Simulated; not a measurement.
SnGe (model structure, started from the WC type, P-6m2, No. 187, 2 atoms in the cell): bulk modulus by level of theory

No measured value is used here.

```csv
level (code),value (GPa),cell (Å³/atom)
LDA,57.5,23.06
PBE,[?],25.26
PBEsol,53.7,23.66
```

Task: Complete the blanks.

Result: 
- PBE, value (GPa): 30.2

LDA, PBE, PBEsol: the bulk modulus is −V dP/dV from two relaxed cells at ±2 % in volume. Each level is taken at its own relaxed cell. The program's density-functional and Hartree–Fock values are scalar-relativistic unless marked +SOC, with PAW data made under PBE.

A model structure was made by putting elements into a prototype or built by hand; it is no filed structure, need not be a known phase, and can be a saddle point held by its symmetry.
